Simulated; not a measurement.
## V3Au: response to strain

Base system: V$_{3}$Au in the A15 (Cr3Si type) structure (space group Pm-3n, No. 223; a = 4.809 Å; weakly magnetic (sensitive to the mesh)). Axes: x, y, z lie along the cube axes.

Strains are applied to the cell and any free atomic positions relax; under biaxial strain the out-of-plane vector relaxes too.

Level of theory: PBEsol (plane waves to 420 eV, PAW, without spin-orbit coupling).

Notes on the quantities. pressure: mean of the normal stresses, compression positive.

```json
[
 {"variant": "base", "pressure": "0.0 GPa", "space group": "Pm-3n (No. 223)", "largest site moment": "0.10 μB"},
 {"variant": "biaxial strain −2.09 %, plane normal [111], relaxed out of plane", "pressure": "___", "space group": "R-3c (No. 167)", "largest site moment": "0.00 μB"},
 {"variant": "isotropic strain +4.80 %", "pressure": "___", "space group": "Pm-3n (No. 223)", "largest site moment": "0.32 μB"},
 {"variant": "uniaxial strain ε_yy = +4.47 %", "pressure": "___", "space group": "P4_2/mmc (No. 131)", "largest site moment": "0.00 μB"}
]
```

Problem. What belongs in the blanks?

Solution. 
- biaxial strain −2.09 %, plane normal [111], relaxed out of plane, pressure: 3.4 GPa
- isotropic strain +4.80 %, pressure: -21.4 GPa
- uniaxial strain ε_yy = +4.47 %, pressure: -8.0 GPa

The magnetic state is the one reached from the starting moments; the real material's order can differ, and small cells can't hold many antiferromagnetic ones. Without a gap, meshes like the base's 10×10×10 leave anisotropic stresses uncertain by several tenths of a GPa, and small strain energies with them. No phonon test of stability was made. Starting moments died away, wholly or in part, for biaxial strain −2.09 %, plane normal [111], relaxed out of plane, the base and uniaxial strain ε_yy = +4.47 %; another magnetic solution may exist.

The program is a first-principles code.
